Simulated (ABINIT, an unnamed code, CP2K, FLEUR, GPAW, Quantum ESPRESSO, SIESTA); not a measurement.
# Code comparison for MoS₂ (P1, 6 atoms in the cell)

Self-consistent single point, at a second geometry (lattice scaled by 0.98). First geometry:

```
MoS2
1.0
    1.58000    -2.73664     0.00000
    1.58000     2.73664     0.00000
    0.00000     0.00000    12.30000
Mo S
2 4
Direct
  0.34278   0.69003   0.25370
  0.68232   0.34802   0.75017
  0.32003   0.66854   0.87488
  0.66878   0.31721   0.37656
  0.66217   0.33168   0.12156
  0.32392   0.64451   0.62313
```

Shared settings, as the unnamed code writes them: kpoints.mp_grid.grid = 5 5 1; scf.occupations.method = fermi_dirac; scf.occupations.width = 0.01 eV. Potentials and cutoffs stand in the table.

```csv
code,model,ΔF from the first geometry (meV/atom),pressure (GPa),largest force (eV/Å),gap on the mesh (eV),cutoff
Quantum ESPRESSO,"PBE, PseudoDojo standard norm-conserving (PBE) pseudopotentials",63.6,15.58,3.048,0.820,80 Ry
SIESTA,"GGA PBE, numerical atomic orbitals TZP, PseudoDojo PBE standard norm-conserving potentials (rewritten from UPF to PSML)",74.7,17.59,3.184,0.863,grid 350 Ry
unnamed code,"PBE, default PAW files",63.0,15.48,3.041,0.815,420 eV
CP2K,"PBE, GPW, DZVP-MOLOPT-SR-GTH basis, GTH-PBE potentials (GTH_POTENTIALS)",63.6,15.73,3.117,0.844,grid 500 Ry
GPAW,"PBE, GPAW PAW datasets PBE (gpaw-data 1.0.1)",63.1,15.38,3.045,0.813,600 eV
FLEUR,"PBE, all-electron FLAPW (FLEUR), scalar-relativistic valence",64.6,–,3.058,0.818,Kmax 4.1 1/bohr
ABINIT,"PBE, norm-conserving pseudopotentials (PseudoDojo nc-sr-05 PBE standard)",63.6,15.58,3.048,0.820,1088 eV
```

Size of the force on each atom (eV/Å): Sizes of forces hide their directions.

| code | Mo1 | Mo2 | S3 | S4 | S5 | S6 |
|---|---|---|---|---|---|---|
| Quantum ESPRESSO | 3.048 | 2.011 | 2.048 | 2.688 | 0.709 | 1.703 |
| SIESTA | 3.184 | 2.092 | 2.397 | 3.052 | 0.836 | 2.008 |
| unnamed code | 3.041 | 2.005 | 2.037 | 2.675 | 0.705 | 1.693 |
| CP2K | 3.117 | 2.057 | 2.129 | 2.779 | 0.731 | 1.773 |
| GPAW | 3.045 | 2.004 | 2.037 | 2.678 | 0.706 | 1.692 |
| FLEUR | 3.058 | 2.014 | 2.055 | 2.702 | 0.710 | 1.707 |
| ABINIT | 3.048 | 2.011 | 2.048 | 2.688 | 0.709 | 1.703 |

A dash marks a value that a program does not give, or that is left out as unsure.

Gaps are read on the mesh.

The spread over the programs that give each value: ΔF from the first geometry within 11.7 meV/atom; pressure within 2.21 GPa; largest force within 0.143 eV/Å; gap on the mesh within 0.050 eV.

SIESTA and CP2K use small atom-centred bases, whose incompleteness enters pressures, forces and empty levels differently from a plane-wave cutoff. FLEUR treats all electrons, but the usual bases taken here (sphere radii, linearisation, local orbitals, empty states) were not tested for convergence, so the values are no reference for the others. The unnamed code's pressure is given at a fixed set of plane waves, as the other plane-wave codes print theirs. In the pressure, SIESTA (by 2.06) lies more than 1 GPa from the median of the plane-wave programs. In the force vectors, SIESTA (by 0.399) and CP2K (by 0.097) lie more than 0.08 eV/Å from the median of the plane-wave programs.

The shared mesh is coarse (it stands for a supercell whose shortest vector is 12 Å), so the values are not converged in it.

The starting cell has typed, rounded lattice constants, without a prior relaxation at this level. Its atoms were displaced at random from the sites of space group no. 194. For this run, on top of that: lattice scaled by 0.98.

Keys are those of the unnamed code.
